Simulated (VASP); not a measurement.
# AlN: band gap against strain

AlN (wurtzite, P6_3mc, 10.458 Å³/atom and stress up to 0.12 GPa in the relaxed cell, c along z) under a strain ε along c (axis z), the other axes held. PBEsol in VASP (plane waves, PAW), 600 eV, 12×12×6 Γ-centred mesh, Gaussian smearing 0.05 eV; ions are relaxed, or left where forces stay under 0.02 eV/Å, within the symmetry of each cell. Gaps are the smallest on the run's k-mesh, which can miss an edge that lies off it, without spin-orbit coupling; in all rows the valence edge lies at Γ and the conduction edge at Γ.

Here s stands for strain and Eg for gap.

| strain (%) | gap (eV) |
|---|---|
| 0.00 | 4.115 |
| 0.50 | 4.098 |
| 1.00 | 4.079 |
| 1.50 | 4.059 |
| 3.00 | ? |

Problem. Fit Eg against s with a straight line, and predict the withheld value at s = 3.00.

Solution. Means: s 0.75000, Eg 4.0878. About the means, the sum of products is -0.046750 and the sum of squares of s is 1.2500; the slope is their ratio. Least squares gives Eg = 4.1158 - 0.03740·s. Residuals (row less fit): -0.0008, 0.0009, 0.0006, -0.0007; standard error 0.0011 (degrees of freedom: 2). Over these rows the gap moves by -3.74 ± 0.10 eV per unit strain. At the withheld row, Eg = 4.1158 - 0.03740 × 3.0 = 4.0036 eV. The calculation gives 3.955 eV, 0.0486 eV below the prediction (30.4 % of the range of Eg with this row included). The row lies outside the fitted rows, so this is an extrapolation. From the scatter of the fitted rows alone, a prediction at this place has a standard error of 0.0025 eV, so the miss is 19.4 times that.

A polynomial of degree 2 through the 6 other runs of the series gives 3.990 there, so a smooth further term doesn't account for the miss: another band may take over at Γ, where both edges stay. Rows are the converged runs of the series near zero and its far end; series whose fitted rows scatter by over a few per cent of the range, as at a crossing or softening among them, aren't shown in this form, nor equations of state whose B0' disagrees with the runs' pressures. Most that stay on the fit to the last digits aren't either.
